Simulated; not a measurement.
The starting structures come from a database of crystals and need not be the phases stable at ambient conditions.

 Where the default PAW files enter, the runs use the earlier of the program's two default sets.

Crystal: CaAlSiH (P3m1, not sure to be the ambient phase, 4 atoms a cell, 17.5 Å³ an atom); both levels run on this one cell.

Complex bands along the normal of (001) by the program (plane waves, PAW, no spin-orbit coupling). r2SCAN gives a gap of 0.60 eV and a slowest mid-gap decay of 0.165 1/Å.

Task: What does PBE give on the same cell, and what does that do to the current through 2 nm?

Result: Gap 0.38 eV, κ = 0.127 1/Å. The mid-gap transmission through 2 nm changes by exp(2 × 20 × (0.165 − 0.127)) = a factor of 4.6 against r2SCAN.

The program is a code for electronic structure.
